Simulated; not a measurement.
Results of rVV10 (plane waves, PAW) for brucite Mg(OH)₂ (model structure).

Rigid layers of the crystal as relaxed at this level are moved apart or together:

```csv
run,k mesh,layer repeat (Å),energy against free layers (meV/Å²),gap on the mesh (eV)
1,12×12×8,4.47,-31.02,4.469
2,12×12×8,4.62,-33.56,4.260
3,12×12×8,4.77,-33.39,4.047
4,12×12×8,4.97,-30.82,3.770
5,12×12×6,5.27,-25.09,3.397
6,12×12×6,5.77,-15.95,2.939
7,12×12×6,6.77,-5.98,2.576
8,12×12×4,8.77,-1.18,2.782
```

The lowest energy of these points lies at a layer repeat of 4.62 Å.

A model structure was made by putting elements into a prototype or built by hand; it is no filed structure, need not be a known phase, and can be a saddle point held by its symmetry.
